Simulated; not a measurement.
A bare Au wire cut from fcc Au along [100], 9 atoms a period, atoms relaxed at each strain. On relaxation it collapsed along its axis to a period of 2.735 Å, shorter even than the nearest-neighbour distance in bulk Au (2.94 Å), so it is no longer an fcc [100] wire, and the stiffness is that of the collapsed structure.

```tsv
strain	energy (meV a period)	axial force (nN)
-0.015	+33.3	-2.77
+0.015	+23.0	+1.51
```

Computed with PBE (plane waves to 420 eV, PAW). Mesh 1×1×16. No spin polarisation. It repeats along c; a and b span vacuum. An idealised model, cut from the bulk lattice. It keeps the symmetry and the number of atoms a period of its start, so it need not be a minimum against all distortions. Values not marked SOC lack spin–orbit coupling. Buckling under compression is shut out by symmetry and the short period. Energies are free energies at a Fermi–Dirac width of 0.05 eV, from the unstrained cell.

Largest distance between nuclei across the axis 6.8 Å.

Problem. Work out the axial stiffness dF/dε in two ways, and what it means for a modulus.

Solution. From the forces: (+1.51 − (-2.77))/0.030 = 143 nN. From the energies: (E₊ + E₋)/(ε² c) = 0.0563 eV/(0.015² × 2.735 Å) = 91.5 eV/Å = 147 nN. The two agree to within 3 %. A modulus needs an area, which is a convention at this size: a disc as wide as the nuclei (6.8 Å) gives 394 GPa, one 2.5 Å wider 211 GPa.
